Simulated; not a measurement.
## Response to strain in CsPbCl3

Take CsPbCl3 in the cubic perovskite structure (space group Pm-3m, No. 221; a = 5.736 Å) as the base. Axes: x, y, z lie along the cube axes.

Strains are applied to the cell and any free atomic positions relax.

Levels (PAW): PBE (420 eV, spin-orbit coupling left out); r2SCAN (500 eV, without spin-orbit coupling); HSE06 (420 eV, no spin-orbit coupling); PBE+SOC (420 eV, noncollinear with spin-orbit coupling).

Band gaps by level, all at the geometries relaxed with PBE:

| case | PBE | r2SCAN | HSE06 | PBE+SOC |
|---|---|---|---|---|
| base | 2.21 eV | 2.59 eV | 2.93 eV | 0.98 eV |
| uniaxial strain ε_xx = +2.90 % | 2.18 eV | 2.56 eV | 2.91 eV | 1.06 eV |
| uniaxial strain ε_yy = +5.30 % | 2.16 eV | 2.53 eV | 2.90 eV | ___ |
| strain tensor (xx, yy, zz, yz, xz, xy) = (−0.97, −0.41, −1.55, +0.35, −1.01, −0.22) % | 2.06 eV | 2.42 eV | ___ | ___ |

Q: Some entries are withheld; estimate them.

A: 
- uniaxial strain ε_yy = +5.30 %, PBE+SOC: 1.11 eV
- strain tensor (xx, yy, zz, yz, xz, xy) = (−0.97, −0.41, −1.55, +0.35, −1.01, −0.22) %, HSE06: 2.75 eV
- strain tensor (xx, yy, zz, yz, xz, xy) = (−0.97, −0.41, −1.55, +0.35, −1.01, −0.22) %, PBE+SOC: 0.87 eV

Single points use the geometry relaxed with PBE. HSE06 gaps are upper bounds (no full band path). Differences between runs with and without spin-orbit coupling are approximate. Spin-orbit coupling, missing from the scalar runs, can matter with Pb. Stability against distortions was not tested. Many cubic perovskites are stable only at high temperature; tilts and polar distortions were not tested. This is not the structure that CsPbCl3 has at room temperature and ambient pressure.
